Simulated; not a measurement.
An input (Kohn–Sham DFT with the PBEsol functional, run with PAW and 420 eV plane waves, scalar-relativistic without spin-orbit coupling):

Input:
```yaml
crystal:
  lattice:
    - [4.6933332538, 0, 0]
    - [0, 4.6933332538, 0]
    - [0, 0, 3.2375587564]
  atoms:
    - { symbol: Sn, position: [0, 0, 0] }
    - { symbol: Sn, position: [0.5, 0.5, 0.5] }
    - { symbol: O, position: [0.8062821217, 0.8062821217, 0.5] }
    - { symbol: O, position: [0.1937178783, 0.1937178783, 0.5] }
    - { symbol: O, position: [0.3062821217, 0.6937178783, 0] }
    - { symbol: O, position: [0.6937178783, 0.3062821217, 0] }
basis: { ecutwfc: 420, ecutrho_ratio: 4, xc_grid: 2, fft_grid_basis: typed }
kpoints: { mp_grid: { grid: [6, 6, 8] } }
hamiltonian:
  xc: pbesol
  dispersion: none
  pseudopotentials: { kind: paw }
scf: { occupations: { method: fermi_dirac, width: 0.05 } }
relax: { f_tol: 0.005, max_steps: 50, cell: { stress_tol: 0.01, fix: [a, b, gamma] } }
output: { forces: true, stress: true }
checkpoint: { write: state.ck, write_every: 1000 }
```

**Question.** Which symmetry and how many k-points will the program report, and about how many plane waves at Γ?

**Answer.** Space group P42/mnm (ITA 136) with 16 operations, k-points 50 of 288, and 1419 plane waves at Γ.

**Question.** And the final pressure?

**Answer.** 3.23 GPa (compression positive).

The cells carry an imposed strain or load. Stability against distortions was not tested. The cell was made from SnO2 in the rutile structure (space group P4_2/mnm, No. 136) by this change: biaxial strain −1.59 %, plane normal [001], relaxed out of plane.
